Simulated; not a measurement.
**Response to strain in Sr**

The reference is Sr in the fcc (Cu type) structure (space group Fm-3m, No. 225).

```yaml
crystal:
  lattice:
    - [0.00000, 3.01446, 3.01446]
    - [3.01446, 0.00000, 3.01446]
    - [3.01446, 3.01446, 0.00000]
  atoms:
    - { symbol: Sr, position: [0.00000, 0.00000, 0.00000] }
```

Cartesian axes are those of the cell as printed.

Strains are applied to the cell and any free atomic positions relax.

Method: PBE/PAW, without spin-orbit coupling.

Notes on the quantities. pressure: mean of the normal stresses, compression positive; energy relative to the base: free energy F.

```json
[
 {"case": "base", "pressure": "0.0 GPa", "volume per atom": "54.78 Å³", "energy relative to the base": "0 meV/atom"},
 {"case": "uniaxial strain ε_zz = −3.00 %", "pressure": "0.4 GPa", "volume per atom": "53.14 Å³", "energy relative to the base": "+2.3 meV/atom"},
 {"case": "uniaxial strain ε_zz = −1.50 %", "pressure": "0.2 GPa", "volume per atom": "53.96 Å³", "energy relative to the base": "+0.6 meV/atom"},
 {"case": "uniaxial strain ε_zz = −1.00 %", "pressure": "0.1 GPa", "volume per atom": "54.24 Å³", "energy relative to the base": "+0.3 meV/atom"},
 {"case": "uniaxial strain ε_zz = −0.50 %", "pressure": "0.1 GPa", "volume per atom": "54.51 Å³", "energy relative to the base": "+0.1 meV/atom"},
 {"case": "uniaxial strain ε_zz = +0.50 %", "pressure": "0.0 GPa", "volume per atom": "55.06 Å³", "energy relative to the base": "0.0 meV/atom"},
 {"case": "uniaxial strain ε_zz = +1.00 %", "pressure": "-0.1 GPa", "volume per atom": "55.33 Å³", "energy relative to the base": "+0.2 meV/atom"},
 {"case": "uniaxial strain ε_zz = +1.50 %", "pressure": "-0.2 GPa", "volume per atom": "55.61 Å³", "energy relative to the base": "+0.5 meV/atom"},
 {"case": "uniaxial strain ε_zz = +2.50 %", "pressure": "-0.3 GPa", "volume per atom": "56.15 Å³", "energy relative to the base": "+1.5 meV/atom"},
 {"case": "uniaxial strain ε_zz = +3.00 %", "pressure": "-0.3 GPa", "volume per atom": "56.43 Å³", "energy relative to the base": "+2.2 meV/atom"}
]
```

Stability against distortions was not tested.
